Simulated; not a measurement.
Consider Ir in the fcc (Cu type) structure (space group Fm-3m, No. 225; a = 3.871 Å; relaxed with 0.1 eV smearing). Axes: x, y, z lie along the cube axes.

Structures relaxed with PBE, no spin-orbit coupling, earlier PAW set.

Base:

Simulated powder pattern, Cu Kα1, λ = 1.54056 Å (kinematic, ideal powder, no thermal factors, no anomalous dispersion; the 10 strongest lines at most, above 2 %, up to 2θ = 90°):

```
2θ (°)  I/Imax (%)    hkl
------  ----------  -----
40.32          100  (111)
46.90           49  (200)
68.50           33  (220)
82.59           40  (311)
87.14           12  (222)
```

After one change:

Simulated powder pattern, Cu Kα1, λ = 1.54056 Å (kinematic, ideal powder, no thermal factors, no anomalous dispersion; the 10 strongest lines at most, above 2 %, up to 2θ = 90°):

| 2θ (°) | I/Imax (%) |
|---|---|
| 40.57 | 100 |
| 46.34 | 17 |
| 47.62 | 32 |
| 68.63 | 22 |
| 69.63 | 11 |
| 81.93 | 14 |
| 83.82 | 26 |
| 87.80 | 12 |

**Question.** Which change produced these results?
A. tensor shear ε_yz = −0.94 %
B. biaxial strain −1.43 %, plane normal [001], relaxed out of plane
C. uniaxial strain ε_xx = +0.33 %
D. isotropic strain +0.55 %

**Answer.** B, biaxial strain −1.43 %, plane normal [001], relaxed out of plane. Its volume per atom is 14.25 Å³ against 14.50 Å³, and its space group is I4/mmm (No. 139).

Whether these cells are dynamically stable was not tested. All final runs are without spin polarisation.
